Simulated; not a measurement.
Input:

```yaml
crystal:
  lattice:
    - [0.01233, 2.72614, 2.72614]
    - [2.72614, 0.01233, 2.72614]
    - [2.72614, 2.72614, 0.01233]
  atoms:
    - { symbol: Si, position: [0.24970, 0.24970, 0.24970] }
    - { symbol: Si, position: [0.00030, 0.00030, 0.00030] }
```

Computed with PBEsol with spin-orbit coupling, rigid bands (plane waves, PAW). Condition of this run: uniaxial stress along [111] of -1 GPa (compression positive) (the target of the relaxation). Cell: cell and atoms relaxed with PBEsol, then loaded as said.

### Question
What conductivity effective mass do dilute electrons have at 300 K, taken from the conductivity averaged over directions?

### Answer
0.28 mₑ.

### Question
What conductivity effective mass do dilute holes have at 300 K, taken from the conductivity averaged over directions?

### Answer
0.35 mₑ. Under this stress the holes' mass depends strongly on direction: it is heavier along [111] than across it.

### Question
And the band gap?

### Answer
0.43 eV at this level; semilocal functionals usually fall short of the measured gap.

Rigid bands, one relaxation time for all states, no polarons.
